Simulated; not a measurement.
The reference is SrTiO3 in the cubic perovskite structure (space group Pm-3m, No. 221; a = 3.9365 Å).

Method: PBE, spin-orbit coupling left out, earlier PAW set.

Base values:

| Item | Result |
|---|---|
| Smallest direct gap | 2.20 eV |
| Pressure | 0.1 kbar |

The change: an isotropic linear strain of −1.14 %; the atoms relax in the strained cell.

Task: How does this affect the mean gap deformation potential ΔEg/Δln V of the indirect gap (R to Γ), smallest direct gap and pressure?

Result: The mean gap deformation potential ΔEg/Δln V of the indirect gap amounts to -1.9 eV (1.85 eV → 1.91 eV); the smallest direct gap rises by 0.045 eV (2.20 eV → 2.24 eV); the pressure grows by 63.3 kbar, from 0.1 kbar to 63.4 kbar.

Stability against distortions was not tested. All final runs are without spin polarisation. Many cubic perovskites are stable only at high temperature; tilts and polar distortions were not tested.
